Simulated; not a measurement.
A 73-atom cell of B on the Si site + 1 H in alpha quartz, charge 0, off equilibrium (a step of a relaxation). Method: PBE, PAW (plane waves to 420 eV). 2×2×2 Γ-centred k-points, no spin polarisation. The relaxation began from host sites, with small random moves. Other starts of this defect can end lower.

```
73
Lattice="10.042 0.000 0.000 -5.021 8.697 0.000 0.000 0.000 11.019" Properties=species:S:1:pos:R:3 pbc="T T T"
B     -1.879     2.283     2.219
Si     2.393    -0.003     3.659
Si     1.409     2.267    -0.064
O     -1.283     3.234     2.947
O      0.513     1.663     1.072
O      1.413     1.096     4.354
O      0.769     3.620     4.758
O      3.341     0.697     2.536
O      2.841     2.565     0.663
Si    -1.187     2.065     7.342
Si     2.443    -0.021     9.138
Si     1.309     2.256     5.488
O     -1.035     3.224     8.472
O      0.247     1.789     6.627
O      1.524     1.106     9.830
O      0.860     3.663    10.314
O      3.376     0.677     8.011
O      2.740     2.550     6.206
Si    -3.698     6.408     1.830
Si    -0.195     4.278     3.619
Si    -1.185     6.610    -0.014
O     -3.576     7.578     2.954
O     -2.261     6.146     1.116
O     -1.101     5.428     4.355
O     -1.685     7.990     4.788
O      0.757     4.992     2.498
O      0.252     6.885     0.696
Si    -3.699     6.402     7.339
Si    -0.083     4.344     9.172
Si    -1.200     6.599     5.481
O     -3.560     7.572     8.458
O     -2.266     6.129     6.625
O     -1.048     5.451     9.871
O     -1.649     7.993    10.287
O      0.843     5.056     8.038
O      0.236     6.893     6.202
Si     3.837     2.079     1.834
Si     7.379     0.033     3.670
Si     6.394     2.270     0.098
O      3.946     3.250     2.968
O      5.307     1.809     1.206
O      6.391     1.105     4.394
O      5.839     3.663     4.815
O      8.198     0.978     2.579
O      7.749     2.590     0.991
Si     3.828     2.084     7.341
Si     7.450    -0.003     9.200
Si     6.325     2.275     5.515
O      3.965     3.224     8.499
O      5.263     1.817     6.651
O      6.578     1.163     9.944
O      5.890     3.646    10.370
O      8.386     0.679     8.057
O      7.774     2.526     6.215
Si     1.302     6.392     1.837
Si     4.901     4.355     3.677
Si     3.826     6.598     0.007
O      1.434     7.598     2.944
O      2.746     6.120     1.140
O      3.949     5.487     4.361
O      3.347     8.048     4.765
O      5.857     5.032     2.546
O      5.264     6.876     0.710
Si     1.315     6.446     7.335
Si     4.944     4.318     9.218
Si     3.834     6.656     5.488
O      1.448     7.603     8.491
O      2.751     6.193     6.614
O      3.967     5.429     9.902
O      3.356     7.996    10.341
O      5.866     5.023     8.068
O      5.269     6.891     6.209
H     -0.348     1.826     1.365
```

Which atoms (counted from 1) feel the largest forces, and how much energy is released by the end of this relaxation?


| atom | Fx | Fy | Fz | size (eV/Å) |
|---|---|---|---|---|
| O45 | -1.24 | 0.64 | -2.42 | 2.79 |
| O4 | 1.27 | 1.37 | 1.32 | 2.29 |
| O44 | -0.41 | -1.76 | 0.99 | 2.06 |
| O5 | 1.15 | -1.07 | 0.82 | 1.78 |
| H73 | -1.40 | 0.13 | 0.02 | 1.40 |
| Si3 | 0.70 | 0.63 | -0.58 | 1.10 |
Relaxation lowers the energy by 1.03 eV.
